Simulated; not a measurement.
(SiC)7/(GaN)7 zinc blende (110) superlattice on GaN -1.0% (GaN held in this type, which need not be the stable form), space group Pmm2.

The geometry comes from a PBE relaxation.

```xyz
28
Lattice="3.1842 0.0000 0.0000 0.0000 4.5030 0.0000 0.0000 0.0000 22.0340" Properties=species:S:1:pos:R:3 pbc="T T T"
Si     0.0000    -0.0435    -0.0326
C      1.5921     1.0076    -0.0021
Si     1.5921     2.1628     1.4989
C      0.0000     3.2751     1.4741
Si     0.0000    -0.0860     3.0264
C      1.5921     1.0287     3.0355
Si     1.5921     2.1617     4.5678
C      0.0000     3.2778     4.5678
Si     0.0000    -0.0860     6.1093
C      1.5921     1.0287     6.1001
Si     1.5921     2.1628     7.6367
C      0.0000     3.2751     7.6615
Si     0.0000    -0.0435     9.1682
C      1.5921     1.0076     9.1377
Ga     1.5921     2.2714    10.7017
N      0.0000     3.4864    10.6938
Ga     0.0000     0.0935    12.3441
N      1.5921     1.2315    12.3676
Ga     1.5921     2.3468    13.9707
N      0.0000     3.4829    13.9619
Ga     0.0000     0.0966    15.5848
N      1.5921     1.2314    15.5848
Ga     1.5921     2.3468    17.1989
N      0.0000     3.4829    17.2077
Ga     0.0000     0.0935    18.8255
N      1.5921     1.2315    18.8020
Ga     1.5921     2.2714    20.4679
N      0.0000     3.4864    20.4758
```

Calculation: HSE06 (plane waves to 420 eV, PAW). Scalar-relativistic, without spin–orbit coupling. Its k-point mesh 5×4×1, Fermi–Dirac width 0.01 eV. HSE06 ran on meshes of its own (5×4×1); its edges and gaps are taken over the mesh and over extra points off it, mostly where PBE has its edges.

**Question.** List the levels next to the gap at (0.500, 0.000, 0.000) of this cell's own (folded) zone, from the top of the valence band (the table ends after a fixed count of bands, which can cut a degenerate set).

**Answer.** 
```
band  E − E_v (eV)
----  ------------
v4          -2.329
v3          -1.584
v2          -1.389
v1          -0.812
c1           2.644
c2           2.768
c3           3.301
c4           3.626
```
